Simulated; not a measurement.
## C: response to strain

The parent structure is C in the diamond structure (space group Fd-3m, No. 227; a = 3.5603 Å). Axes: x, y, z lie along the cube axes.

Strains are applied to the cell and any free atomic positions relax; under biaxial strain the out-of-plane vector relaxes too.

Calculations: r2SCAN (PAW, no spin-orbit coupling).

Candidates:
(a) biaxial strain +0.83 %, plane normal [111], relaxed out of plane
(b) biaxial strain +1.67 %, plane normal [111], relaxed out of plane
(c) biaxial strain +1.25 %, plane normal [111], relaxed out of plane
(d) biaxial strain +0.42 %, plane normal [111], relaxed out of plane
(e) biaxial strain +2.50 %, plane normal [111], relaxed out of plane

Notes on the quantities. energy relative to the base: free energy F.

Q: Order them by energy relative to the base, highest first.

A: (e) biaxial strain +2.50 %, plane normal [111], relaxed out of plane (+27 meV/atom), (b) biaxial strain +1.67 %, plane normal [111], relaxed out of plane (+12 meV/atom), (c) biaxial strain +1.25 %, plane normal [111], relaxed out of plane (+6.9 meV/atom), (a) biaxial strain +0.83 %, plane normal [111], relaxed out of plane (+3.1 meV/atom), (d) biaxial strain +0.42 %, plane normal [111], relaxed out of plane (+0.8 meV/atom)

Stability against distortions was not tested.
